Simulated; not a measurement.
**Nb3Si (model structure, started from the D03 type, Fm-3m, No. 225, 4 atoms in the cell): properties by level of theory**

| level (code) | lattice parameter a (Å) | enthalpy of formation (eV/atom) |
|---|---|---|
| PBE | 6.450 | -0.155 |
| PBEsol | 6.385 | -0.193 |
| PBE-D3(BJ) | 6.370 | -0.203 |

The program's density-functional and Hartree–Fock values are scalar-relativistic unless marked +SOC, with PAW data made under PBE.

The computed numbers hold no vibrational or temperature effects.

A model structure was made by putting elements into a prototype or built by hand; it is no filed structure, need not be a known phase, and can be a saddle point held by its symmetry.

The program is a first-principles code.
